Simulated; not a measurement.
# Al3Ni under a change: pressure −2 GPa

The reference is Al3Ni (space group Pnma, No. 62; a = 6.583 Å, b = 7.317 Å, c = 4.769 Å; non-magnetic; a cell from a computed database, its experimental status unchecked).

The change: a negative pressure, −2 GPa.

The values are results of PBEsol, PAW, 420 eV (without spin-orbit coupling), not measurements. k-mesh 6×5×8 (Γ-centred); smearing 0.05 eV (Fermi–Dirac).

```csv
quantity,base,changed,shift
volume per atom,14.36 Å³,14.60 Å³,+0.247 Å³
density,4.04 g/cm³,3.97 g/cm³,-0.07 g/cm³
shortest interatomic distance,2.429 Å,2.442 Å,+0.013 Å
enthalpy H = E + PV relative to the base's energy,–,-0.18 eV/atom,–
band gap,zero,zero,–
```

Load acts through the strain it causes; cell and atoms are relaxed under it. Stability against distortions was not tested. Starting moments died away, wholly or in part, for the base; another magnetic solution may exist. All final runs are without spin polarisation.
